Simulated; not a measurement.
Results of r²SCAN (plane waves, PAW) for SiF4 (I-43m, No. 217, 5 atoms in the cell).

Settings: plane-wave cutoff 560 eV, 10×10×10 k mesh, Fermi–Dirac smearing 0.01 eV, scalar-relativistic PAW data made under PBE.

Computed at the level's own relaxed cell.

```
CELL_PARAMETERS angstrom
     -2.68372     2.68372     2.68372
      2.68372    -2.68372     2.68372
      2.68372     2.68372    -2.68372
ATOMIC_POSITIONS crystal
  Si 0.00000 0.00000 0.00000
  F  0.66411 0.66411 0.66411
  F  0.00000 0.00000 0.33589
  F  0.00000 0.33589 0.00000
  F  0.33589 0.00000 0.00000
```

Question: List the 17 lowest band energies at Γ above −25 eV (eV, relative to the valence band maximum), grouping those that round alike.

Answer: At Γ: -22.65, -21.54 (×3), -4.67, -3.40 (×3), -1.11 (×2), -0.86 (×3), -0.64 (×3), 8.90.

The program is a first-principles code.
